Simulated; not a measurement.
Take BaTe in the rock salt structure (space group Fm-3m, No. 225; a = 7.064 Å) as the base. Axes: x, y, z lie along the cube axes.

Method: PBE (PAW; 420 eV plane waves; scalar-relativistic without spin-orbit coupling).

For the base:

The volume per atom is 44.07 Å³. The band gap comes out as 1.66 eV.

It is then changed as follows: biaxial strain −1.50 %, plane normal [001], relaxed out of plane (Cartesian); in-plane vectors clamped, the third vector and the atoms free.

Q: What happens to the volume per atom and band gap?

A: The volume per atom drops by 1.13 Å³, from 44.07 Å³ to 42.94 Å³; the band gap shrinks by 0.07 eV (1.66 eV → 1.59 eV).

With Te present, leaving out spin-orbit coupling can change the band edges. Whether these cells are dynamically stable was not tested.
